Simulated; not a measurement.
Consider NaI in the rock salt structure (space group Fm-3m, No. 225; a = 6.402 Å). Axes: x, y, z lie along the cube axes.

Level of theory: PBEsol, PAW, 420 eV (scalar-relativistic without spin-orbit coupling).

Base values:

| Property | Value |
|---|---|
| Valley order | Γ 3.60 eV; X along ⟨100⟩ 4.47 eV; L along ⟨111⟩ 4.96 eV |

It is then changed as follows: compressive biaxial strain of 0.50 % in the plane normal to [001], as in epitaxy on a mismatched substrate; the out-of-plane cell vector and the atoms relax.

**Question.** What happens to the out-of-plane strain?

**Answer.** The out-of-plane strain is +0.25 %.

**Question.** How does this affect the energy relative to the base?

**Answer.** The energy is nearly the same.

**Question.** Predict the new valley order.

**Answer.** The valley order (the lowest conduction-band minima on the path, energy above the VBM, named in the base's zone) becomes Γ 3.61 eV; X along [100] 4.47 eV; X along [001] 4.48 eV; L along [1-1-1] 4.96 eV (base: Γ 3.60 eV; X along ⟨100⟩ 4.47 eV; L along ⟨111⟩ 4.96 eV).

Spin-orbit coupling, missing from the scalar runs, can matter with I. The levels and masses belong to the bands next to the band gap. No phonon test of stability was made.
